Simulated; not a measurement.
Run on a (100) slab of BN (cut from a parent of space group no. 216; 12 atoms in the cell): self-consistent single point

Computed with PBE, PAW files (plane waves).

Input:

Input:
```yaml
crystal:
  lattice:
    - [2.512177, 0.000000, 0.000000]
    - [-2.512177, 2.512177, 0.000000]
    - [0.000000, 0.000000, 25.971500]
  atoms:
    - { symbol: B, position_ang: [0.000000, 0.000000, 10.719503] }
    - { symbol: B, position_ang: [1.256088, 1.256088, 8.906510] }
    - { symbol: B, position_ang: [0.000000, 0.000000, 14.345488] }
    - { symbol: B, position_ang: [1.256088, 1.256088, 12.532495] }
    - { symbol: B, position_ang: [0.000000, 0.000000, 17.971499] }
    - { symbol: B, position_ang: [1.256088, 1.256088, 16.158506] }
    - { symbol: N, position_ang: [0.000000, 1.256088, 8.000001] }
    - { symbol: N, position_ang: [1.256088, 0.000000, 9.812994] }
    - { symbol: N, position_ang: [0.000000, 1.256088, 11.626012] }
    - { symbol: N, position_ang: [1.256088, 0.000000, 13.439005] }
    - { symbol: N, position_ang: [0.000000, 1.256088, 15.251997] }
    - { symbol: N, position_ang: [1.256088, 0.000000, 17.064990] }
basis:
  ecutwfc: 420.0
kpoints:
  mp_grid: { grid: [9, 9, 1] }
hamiltonian:
  xc: pbe
  pseudopotentials: { paw: { folder: ./paw }, kind: paw }
efield:
  axis: 3
  dipole_correction: true
scf:
  occupations: { method: cold, width: 0.2 }
output:
  forces: true
  eigenvalues: true
```

Output (repeated stretches shortened):

```
WARN dft: RAYON_NUM_THREADS=1 ignored (pool sized by the plan → 1); use --threads N
Pseudopotentials: kind: paw
Pseudopotential: B, paw, valence charge 3
Pseudopotential: N, paw, valence charge 5
Crystal: 12 atoms, lattice volume = 163.907 Å³
Basis set: ecut = 420 eV, 3207 PW (Γ), exchange–correlation on 36×48×360 points (8 copies of the dense FFT grid, shifted against one another)
Bands: 36, of which v1, the nominal top of the filled ones, is band 24 counted from 1 (23 counted from 0)
Symmetry: 4 space group operations
Space group: Pmm2 (ITA 25), of the structure as read, at distance tolerance 5.5e-5 Å
k-points: 25 of 81
Initial density: superposition of atomic densities (neutral atoms: chi_scale 0, normalization atom)
Initial wavefunctions: pseudopotential atomic-orbital guess
Eigensolver: davidson
Functional: x = pbe(κ = 0.804, μ = 0.2195149727645171), c = pbe(β = 0.06672455060314922)
SCF iter   1: F=—  HF=-3253.212111 eV  |F-HF|=—  |Δ(HF+E_count)|=         —  Δρ=1.22e-1  dr2=1.11e2  ethr=3.10e-3  p=-0.000 e·Å  D=-3.90e-7 V/Å  ΔV_dip=0.00 eV  dr2_dipole=6.61e1  V_vac-E_F(+/−)=8.30/8.30 eV  ⟨swp⟩=7.8  Hψ=5399  notcnv=0  defer=82
all-band conjugate gradients solve this SCF's bands
efield: sawtooth ramp at fractional position 0.9500 (placed from the atoms, in the widest stretch of the axis that holds none …
preconditioner: auto → LDOS
SCF iter   2: F=—  HF=-3251.832317 eV  |F-HF|=—  |Δ(HF+E_count)|=    1.38e0  S|Δr|=    0.00e0  Δρ=1.18e-1  dr2=4.00e1  ethr=3.10e-3  p=0.094 e·Å  D=1.03e-1 V/Å  ΔV_dip=-2.69 eV  dr2_dipole=1.57e1  V_vac-E_F(+/−)=6.64/9.33 eV  ⟨swp⟩=4.8  Hψ=2830  [...]
   [... lines left out ...]
SCF iter  16: F=—  HF=-3246.343018 eV  |F-HF|=—  |Δ(HF+E_count)|=   8.84e-7  S|Δr|=    0.00e0  Δρ=1.02e-5  dr2=1.63e-7  ethr=6.76e-9  p=0.066 e·Å  D=7.34e-2 V/Å  ΔV_dip=-1.91 eV  dr2_dipole=5.12e-9  V_vac-E_F(+/−)=6.90/8.81 eV  ⟨swp⟩=2.3  Hψ=1264  [...]
iter 17 met the thresholds in force, and the SCF goes on: an eigenvalue changes by 11.71 meV, over its tolerance of 10.00 meV (output.eigenvalues, Limitations)
SCF iter  17: F=-3246.343018 eV  HF=-3246.343018 eV  |F-HF|=6.84e-8  |Δ(HF+E_count)|=   2.17e-7  S|Δr|=    0.00e0  Δρ=4.31e-6  dr2=9.27e-8  ethr=2.08e-10  p=0.066 e·Å  D=7.33e-2 V/Å  ΔV_dip=-1.90 eV  dr2_dipole=4.63e-8  V_vac-E_F(+/−)=6.90/8.81 eV  [...]
SCF iter  18: F=-3246.343018 eV  HF=-3246.343018 eV  |F-HF|=3.97e-8  |Δ(HF+E_count)|=   1.15e-7  S|Δr|=    0.00e0  Δρ=2.29e-6  dr2=2.88e-8  ethr=1.93e-10  p=0.066 e·Å  D=7.33e-2 V/Å  ΔV_dip=-1.90 eV  dr2_dipole=1.46e-8  V_vac-E_F(+/−)=6.90/8.81 eV  [...]
SCF 1 converged in 18 iterations: F = -3246.343018 eV  dr2 = 2.88e-8
SCF converged after 18 iterations
Stability not checked (fill_not_monotonic)
an eigenvalue changed by more than its tolerance at an iteration that met the thresholds in force, so the SCF went on 1 time …
Free energy (F): -3246.343018 eV
Harris-Foulkes:  -3246.343018 eV  (|F-HF|=3.97e-8)
Internal energy: -3246.348296 eV  (E = F + TS)
E sigma→0 (E₀):  -3246.344778 eV
Entropy (-TS):   0.005277 eV (0.440 meV/atom)
Fermi energy:    0.668338 eV
Dipole field:    D = 0.073518 V/Å  (p = 0.066593 e·Å, saw-weighted, corrected)
Work function:   Φ+ = 6.9001 eV   Φ− = 8.8095 eV
Levels:          The Fermi level and band energies are counted from a zero that moves with the ramp; work functions are not
--- Per-component energies (eV) ---
  E_band       = -363.596399
  E_kinetic    = 1091.387456
  E_local      = -48973.300420  (includes V_loc(G=0)·N_el)
  E_nonlocal   = 256.432378
  E_hartree    = 24043.041894
  E_xc         = -554.629412
  E_vxc        = -685.259451  (∫ρ·V_xc dr)
  E_paw        = -1239.155729  (= ΣΔE_a)
  E_vpaw       = -139.350102  (= ΣTr[D̂ρ^β])
  E_aug_tail   = 0.005310  (compensation charges beyond the density's cutoff)
  E_efield     = 0.002448  (sawtooth field / dipole correction)
  E_vefield    = 0.404758  (∫n·V_field dr)
  E_ewald      = 22129.867777
  E_smearing   = 0.005277  (= −TS)
  E_closure    = 0.000000  (closes the sum)
  Σ components = -3246.343018   (vs F -3246.343018, Δ=0.00e0)
--- Forces (eV/Å), atoms counted from 1 ---
  atom   1  B      0.00000000     0.00000000    -0.54349934
  atom   2  B      0.00000000     0.00000000    -2.82437519
  atom   3  B      0.00000000     0.00000000    -0.28691763
  atom   4  B      0.00000000     0.00000000    -0.28936674
  atom   5  B      0.00000000     0.00000000    -1.10671890
  atom   6  B      0.00000000     0.00000000    -0.26420370
   [... lines left out ...]
  atom   8  N      0.00000000     0.00000000     0.69269485
  atom   9  N      0.00000000     0.00000000     0.29590772
  atom  10  N      0.00000000     0.00000000     0.28616842
  atom  11  N      0.00000000     0.00000000     0.30251918
  atom  12  N      0.00000000     0.00000000     1.47712972
  max |Σ_I F_I| component: 5.36e-5 eV/Å
--- Band table (eV; the first three rows and the last of 25) ---
  k-point 0: bands = ["-20.6747", "-19.8436", "-18.7877", "-17.4908", "-16.0971", "-13.7978", "-9.1120", "-7.2937", "-5.2417", "-4.9736", "-4.9668", "-4.1734", "-4.1503", "-3.2218", "-3.1994", "-3.1327", "-2.0619", "-1.9177", "-1.4344", "-0.9159", [...]
  k-point 1: bands = ["-20.4689", "-19.6428", "-18.5980", "-17.3224", "-15.9664", "-13.6901", "-8.9798", "-7.4307", "-5.9790", "-5.6864", "-4.8064", "-4.5801", "-4.4125", "-4.0214", "-3.1249", "-3.0776", "-2.7626", "-1.9896", "-1.6274", "-1.2165", [...]
  k-point 2: bands = ["-19.8619", "-19.0544", "-18.0517", "-16.8608", "-15.6565", "-13.4483", "-8.7670", "-8.5269", "-7.5552", "-7.0403", "-5.8987", "-5.6063", "-4.3269", "-4.1474", "-3.8312", "-3.5926", "-2.7490", "-2.2597", "-1.9706", "-1.8227", [...]
  k-point 24: bands = ["-17.6648", "-17.0591", "-16.6295", "-16.3601", "-15.8690", "-13.2167", "-10.8420", "-10.5567", "-9.6527", "-9.0366", "-8.0467", "-6.7489", "-5.9325", "-4.8130", "-3.9306", "-3.1325", "-2.8294", "-2.4219", "-2.3544", [...]
```

The run converged in 18 iterations.

The starting cell comes from a database of computed structures (which also holds hypothetical and non-ambient phases and stackings), without a prior relaxation at this level. The slab is cut from that crystal, and its faces are unrelaxed. Its lattice was rescaled in the plane by a random factor within 2.5 % of one. Spin polarisation is off, though cut faces can carry moments; the slab shows no gap. Forces in this geometry exceed 1 eV/Å.
